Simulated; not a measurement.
Wurtzite ZnTe (metastable phase) was calculated with rVV10 (PAW).

Settings: plane-wave cutoff 520 eV, 12×12×6 k mesh (along the axes of the cell as run), Fermi–Dirac smearing 0.01 eV, scalar-relativistic PAW data made under PBE.

Properties against volume:

Shape and atoms are relaxed at each volume.

```json
[
 {"V (Å³/atom)": "28.519", "P (GPa)": "1.97", "direct gap at Γ (eV)": "1.030", "c (Å)": "7.112", "a (Å)": "4.304"},
 {"V (Å³/atom)": "29.113", "P (GPa)": "0.93", "direct gap at Γ (eV)": "0.932", "c (Å)": "7.157", "a (Å)": "4.334"},
 {"V (Å³/atom)": "29.707", "P (GPa)": "0.00", "direct gap at Γ (eV)": "0.839", "c (Å)": "7.202", "a (Å)": "4.365"},
 {"V (Å³/atom)": "30.301", "P (GPa)": "-0.83", "direct gap at Γ (eV)": "0.749", "c (Å)": "7.246", "a (Å)": "4.395"},
 {"V (Å³/atom)": "30.895", "P (GPa)": "-1.57", "direct gap at Γ (eV)": "0.664", "c (Å)": "7.289", "a (Å)": "4.425"}
]
```

A straight line through the gaps at Γ against ln V gives a volume deformation potential dE_g(Γ)/d ln V of -4.6 eV: the gap at Γ widens under compression.

Note: the volume lies 8 % above that of the published cell; the bulk modulus comes from volumes at which shape and atoms were relaxed.

Spin–orbit coupling is not included; with these elements it can move the gap by several tenths of an eV or more.

The program is an electronic-structure code.
